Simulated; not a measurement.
# PbTiO3 under a change: biaxial strain −3.61 %, plane normal [001], relaxed out of plane

Consider PbTiO3 in the cubic perovskite structure (space group Pm-3m, No. 221; a = 3.9195 Å). Axes: x, y, z lie along the cube axes.

One thing is altered: biaxial strain −3.61 %, plane normal [001], relaxed out of plane (Cartesian); in-plane vectors clamped, the third vector and the atoms free.

Calculations: plane-wave PAW DFT at the PBEsol level (unnamed code 420 eV), scalar-relativistic without spin-orbit coupling, earlier PAW set. Γ-centred 9×9×9 mesh, Fermi–Dirac width 0.05 eV.

```csv
quantity,base,changed,shift
volume per atom,12.04 Å³,11.55 Å³,-0.49 Å³
space group,Pm-3m (No. 221),P4/mmm (No. 123),–
shortest interatomic distance,1.960 Å,1.889 Å,-0.071 Å
energy relative to the base (free energy F),0 meV/atom,+38 meV/atom,+38 meV/atom
band gap,1.58 eV,1.33 eV,-0.25 eV
gap character,–,"indirect, X → Γ",–
out-of-plane strain,–,+3.25 %,–
ratio −ε⊥/ε∥,–,0.90,–
mean in-plane stress (compression positive),–,+15.2 GPa,–
```

Cost of the whole job for the changed cell (relaxation, final SCF and bands): about 70 core-seconds (a rough figure).

Spin-orbit coupling, missing from the scalar runs, can matter with Pb. Whether these cells are dynamically stable was not tested. All final runs are without spin polarisation. Many cubic perovskites are stable only at high temperature; tilts and polar distortions were not tested. This is not the structure that PbTiO3 has at room temperature and ambient pressure. k-point labels follow each cell's own Brillouin zone.
